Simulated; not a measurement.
The parent structure is K₂S in the anti-fluorite structure (space group Fm-3m, No. 225; a = 7.336 Å). Axes: x, y, z lie along the cube axes.

Level of theory: plane-wave PAW DFT at the PBEsol level (unnamed code 420 eV), no SOC.

Perturbation: the cell is stretched by 1.00 % along z with no lateral relaxation; the atoms relax in the strained cell.

Task: Predict the stress tensor and what it implies for the stiffness.

Result: Stress of the strained cell less that of the base (GPa, compression positive):
```
  -0.12    0.00    0.00
   0.00   -0.12    0.00
   0.00    0.00   -0.36
```

Then −Δσ_ii/ε with ε = 0.0100 gives relaxed-ion elastic constants: C33 ≈ 36 GPa.

Stability against distortions was not tested.
